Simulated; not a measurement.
**Unnamed-code run on BAs (R3m, 2 atoms in the cell): self-consistent single point**

Computed with PBE, PAW files (plane waves; the unnamed code).

The input file:

Unnamed-code input:
```yaml
# BAs
crystal:
  lattice:
    - [0.000000, 2.382830, 2.382830]
    - [2.382830, 0.000000, 2.382830]
    - [2.382830, 2.382830, 0.000000]
  atoms:
    - { symbol: B, position: [0.006057, 0.006057, 0.006057] }
    - { symbol: As, position: [0.250000, 0.250000, 0.250000] }
basis:
  ecutwfc: 420.0
kpoints:
  mp_grid: { grid: [9, 9, 9] }
hamiltonian:
  xc: pbe
  pseudopotentials: { paw: { folder: ./paw }, kind: paw }
scf:
  occupations: { method: fermi_dirac, width: 0.02 }
output:
  forces: true
  eigenvalues: true
  stress: true
```

Output, abridged:

```
WARN dft: RAYON_NUM_THREADS=1 ignored (pool sized by the plan → 1); use --threads N
Pseudopotentials: kind: paw
Pseudopotential: B, paw, valence charge 3
Pseudopotential: As, paw, valence charge 15
Crystal: 2 atoms, lattice volume = 27.059 Å³
Basis set: ecut = 420 eV, 531 PW (Γ), exchange–correlation on 48×48×48 points (8 copies of the dense FFT grid, shifted against one another)
Bands: 13, of which v1, the nominal top of the filled ones, is band 9 counted from 1 (8 counted from 0)
Symmetry: 6 space group operations
Space group: R3m (ITA 160), of the structure as read, at distance tolerance 3.0e-5 Å
k-points: 85 of 729 (time reversal used)
Initial density: superposition of atomic densities (chi_scale 0.1, normalization cell, long waves kept (reshape's long-wave potential 0.00 eV rms))
Initial wavefunctions: pseudopotential atomic-orbital guess
Eigensolver: davidson
Functional: x = pbe(κ = 0.804, μ = 0.2195149727645171), c = pbe(β = 0.06672455060314922)
SCF iter   1: F=—  HF=-5012.731392 eV  |F-HF|=—  |Δ(HF+E_count)|=         —  Δρ=7.90e-2  dr2=2.19e0  ethr=3.10e-3  ⟨swp⟩=5.7  Hψ=6248  notcnv=0
all-band conjugate gradients solve this SCF's bands
preconditioner: auto → none
SCF iter   2: F=—  HF=-5012.111530 eV  |F-HF|=—  |Δ(HF+E_count)|=   6.20e-1  Δρ=2.60e-2  dr2=1.57e-1  ethr=3.10e-3  ⟨swp⟩=3.0  Hψ=2579  notcnv=0
SCF iter   3: F=—  HF=-5012.080826 eV  |F-HF|=—  |Δ(HF+E_count)|=   3.07e-2  Δρ=1.13e-2  dr2=2.32e-2  ethr=8.73e-4  ⟨swp⟩=2.7  Hψ=2002  notcnv=0
SCF iter   4: F=—  HF=-5012.080733 eV  |F-HF|=—  |Δ(HF+E_count)|=   9.27e-5  Δρ=4.63e-3  dr2=4.55e-3  ethr=1.29e-4  ⟨swp⟩=3.0  Hψ=1937  notcnv=0
SCF iter   5: F=—  HF=-5012.079948 eV  |F-HF|=—  |Δ(HF+E_count)|=   7.84e-4  Δρ=1.02e-3  dr2=2.10e-4  ethr=2.53e-5  ⟨swp⟩=3.0  Hψ=2217  notcnv=0
SCF iter   6: F=—  HF=-5012.079964 eV  |F-HF|=—  |Δ(HF+E_count)|=   1.58e-5  Δρ=1.27e-4  dr2=3.07e-6  ethr=1.17e-6  ⟨swp⟩=3.0  Hψ=1931  notcnv=0
SCF iter   7: F=—  HF=-5012.079965 eV  |F-HF|=—  |Δ(HF+E_count)|=   4.33e-7  Δρ=7.86e-6  dr2=1.20e-8  ethr=5.56e-10  ⟨swp⟩=3.8  Hψ=5268  notcnv=0
SCF iter   8: F=-5012.079965 eV  HF=-5012.079965 eV  |F-HF|=1.36e-11  |Δ(HF+E_count)|=   2.19e-8  Δρ=5.27e-7  dr2=6.97e-11  ethr=6.69e-11  ⟨swp⟩=2.0  Hψ=3587  notcnv=0
SCF 1 converged in 8 iterations: F = -5012.079965 eV  dr2 = 6.97e-11
SCF converged after 8 iterations
Free energy (F): -5012.079965 eV
Harris-Foulkes:  -5012.079965 eV  (|F-HF|=1.36e-11)
Internal energy: -5012.079965 eV  (E = F + TS)
E sigma→0 (E₀):  -5012.079965 eV
Fermi energy:    11.506817 eV
--- Per-component energies (eV) ---
  E_band       = -216.431666
  E_kinetic    = 147.260247
  E_local      = -1948.465813  (includes V_loc(G=0)·N_el)
  E_nonlocal   = -384.199532
  E_hartree    = 1098.999216
  E_xc         = -103.497222
  E_vxc        = -112.830082  (∫ρ·V_xc dr)
  E_paw        = -2092.430105  (= ΣΔE_a)
  E_vpaw       = -116.194744  (= ΣTr[D̂ρ^β])
  E_aug_tail   = 0.000001  (compensation charges beyond the density's cutoff)
  E_ewald      = -1729.746756
  E_smearing   = -0.000000  (= −TS)
  E_closure    = 0.000000  (closes the sum)
  Σ components = -5012.079965   (vs F -5012.079965, Δ=0.00e0)
--- Forces (eV/Å), atoms counted from 1 ---
  atom   1  B     -0.52624338    -0.52624338    -0.52624338
  atom   2  As     0.52624192     0.52624192     0.52624192
  max |Σ_I F_I| component: 1.46e-6 eV/Å
--- Stress (GPa, compression-positive) ---
        3.979828       1.439259       1.439259
        1.439259       3.979828       1.439259
        1.439259       1.439259       3.979828
  P = ⅓ Tr σ = 3.9798 GPa (39.798 kbar)
  The stress holds the Pulay correction. Without it, at fixed plane waves, as pw.x and ABINIT print it: P = 3.8955 GPa
--- Band table (eV; the first three rows and the last of 85) ---
  k-point 0: bands = ["-25.0234", "-25.0226", "-25.0226", "-25.0005", "-25.0005", "-4.6578", "10.4073", "11.0188", "11.0188", "13.9344", "13.9344", "14.4211", "15.5687"]
  k-point 1: bands = ["-25.0226", "-25.0221", "-25.0216", "-25.0005", "-25.0004", "-4.4546", "9.2162", "10.1823", "10.6429", "14.1579", "14.3970", "14.8628", "16.6026"]
  k-point 2: bands = ["-25.0214", "-25.0202", "-25.0193", "-25.0004", "-24.9999", "-3.8585", "6.5571", "9.5580", "9.9955", "13.9408", "15.0961", "15.6161", "18.3801"]
  k-point 84: bands = ["-25.0194", "-25.0170", "-25.0161", "-24.9975", "-24.9971", "-1.5657", "1.9678", "7.8790", "8.7640", "14.2383", "15.7592", "16.3024", "20.1408"]
```

The run converged in 8 iterations.

The starting cell has typed, rounded lattice constants, without a prior relaxation at this level. Its lattice was rescaled by up to half a per cent. One atom was moved a little off its site on purpose. With a pressure of about 4 GPa the cell is away from its equilibrium volume at this level. The unnamed code's pressure includes its estimate of the finite-basis (Pulay) stress.
